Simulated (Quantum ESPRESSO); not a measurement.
A self-consistent single point of SiOs (P2_13, 8 atoms in the cell) with Quantum ESPRESSO.

Method of the run: LDA (PZ), GBRV 1.5 ultrasoft (LDA) pseudopotentials (plane waves; Quantum ESPRESSO).

The change in words: lattice scaled by 0.98. Reference geometry:
```
CELL_PARAMETERS angstrom
      4.76599     0.00000     0.00000
      0.00000     4.76599     0.00000
      0.00000     0.00000     4.76599
ATOMIC_POSITIONS crystal
  Si 0.16476 0.33524 0.66476
  Si 0.33524 0.66476 0.16476
  Si 0.66476 0.16476 0.33524
  Si 0.83524 0.83524 0.83524
  Os 0.87717 0.62283 0.37717
  Os 0.62283 0.37717 0.87717
  Os 0.37717 0.87717 0.62283
  Os 0.12283 0.12283 0.12283
```

Reference input (self-consistent single point, DFT, LDA (PZ), plane waves, GBRV 1.5 ultrasoft (LDA) pseudopotentials): ecutwfc = 40 Ry; ecutrho = 320 Ry; occupations = fixed; potentials = {Si: si_lda_v1.uspp.F.UPF, Os: os_lda_v1.2.uspp.F.UPF}; K_POINTS = automatic 6 6 6 0 0 0; nbnd = 46; conv_thr = 1e-10 Ry. This run's input differs from it in these lines:

```diff
@@ -11,3 +11,3 @@
   ibrav = 0
-  celldm(1) = 9.0064158127
+  celldm(1) = 8.8262871185
   nat = 8
```

Output, abridged:

```
     Self-consistent Calculation

     iteration #  1     ecut=    40.00 Ry     beta= 0.70

---- Real-time Memory Report at c_bands before calling an iterative solver
           636 MiB given to the printing process from OS
           107 MiB allocation reported by mallinfo(arena+hblkhd)
------------------

     Threshold (ethr) on eigenvalues was too large:
     Diagonalizing with lowered threshold

---- Real-time Memory Report at c_bands before calling an iterative solver
           704 MiB given to the printing process from OS
           135 MiB allocation reported by mallinfo(arena+hblkhd)
------------------

   [... lines left out ...]
           715 MiB given to the printing process from OS
           144 MiB allocation reported by mallinfo(arena+hblkhd)
------------------

     negative rho (up, down):  6.416E-01 0.000E+00

     total energy              =    -833.87523098 Ry
     estimated scf accuracy    <          7.3E-09 Ry

     iteration #  9     ecut=    40.00 Ry     beta= 0.70

---- Real-time Memory Report at c_bands before calling an iterative solver
           716 MiB given to the printing process from OS
           144 MiB allocation reported by mallinfo(arena+hblkhd)
------------------

     negative rho (up, down):  6.416E-01 0.000E+00
     End of self-consistent calculation

     highest occupied, lowest unoccupied level (ev):    20.4631   21.0138

!    total energy              =    -833.87523098 Ry
     estimated scf accuracy    <          7.6E-11 Ry

     convergence has been achieved in   9 iterations

     negative rho (up, down):  6.416E-01 0.000E+00

     Forces acting on atoms (cartesian axes, Ry/au):

     atom    1 type  1   force =    -0.00618406    0.00618406   -0.00618406
     atom    2 type  1   force =     0.00618406   -0.00618406   -0.00618406
     atom    3 type  1   force =    -0.00618406   -0.00618406    0.00618406
     atom    4 type  1   force =     0.00618406    0.00618406    0.00618406
     atom    5 type  2   force =    -0.01208812    0.01208812   -0.01208812
     atom    6 type  2   force =     0.01208812   -0.01208812   -0.01208812
   [... lines left out ...]
     Total force =     0.047036     Total SCF correction =     0.000010
   [... lines left out ...]

     negative rho (up, down):  6.416E-01 0.000E+00
          total   stress  (Ry/bohr**3)                   (kbar)     P=      118.76
   0.00080730   0.00000000   0.00000000          118.76        0.00        0.00
   0.00000000   0.00080730   0.00000000            0.00      118.76        0.00
   0.00000000   0.00000000   0.00080730            0.00        0.00      118.76

   JOB DONE.
```

The run converged in 9 iterations. Against the reference run the free energy goes up by 10.4 meV/atom, the pressure goes from -6.85 to 11.88 GPa, the largest force goes from 0.071 to 0.538 eV/Å and the gap on the mesh goes from 0.517 to 0.551 eV.

The starting cell comes from a database of computed structures (which also holds hypothetical and non-ambient phases and stackings), without a prior relaxation at this level. For this run, on top of that: lattice scaled by 0.98. Spin-orbit coupling is off. With a pressure of about 12 GPa the cell is away from its equilibrium volume at this level.

Cost on one core of a shared machine: roughly 2 min.
